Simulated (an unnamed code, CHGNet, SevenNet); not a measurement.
How the lattice parameter a of antifluorite Rb2S moves with the method

No measured value is used here.

| level (code) | value (Å) |
|---|---|
| CHGNet 0.3.0 (CHGNet) | ___ |
| CHGNet-r²SCAN (CHGNet) | ___ |
| SevenNet-0 (SevenNet) | 7.838 |
| LDA (unnamed code) | 7.525 |
| PBE-D3(BJ) (unnamed code) | 7.707 |
| r²SCAN+rVV10 (unnamed code) | 7.706 |

Fill in the missing entries.


- CHGNet 0.3.0 (CHGNet), value (Å): 7.818
- CHGNet-r²SCAN (CHGNet), value (Å): 7.762

Cutoffs differ between the levels. The unnamed code's density-functional and Hartree–Fock values are scalar-relativistic unless marked +SOC, with PAW data made under PBE.

Machine-learned potentials (CHGNet 0.3.0, CHGNet-r²SCAN, SevenNet-0) are trained on DFT data, which may include these solids.

The unnamed code is an electronic-structure program.
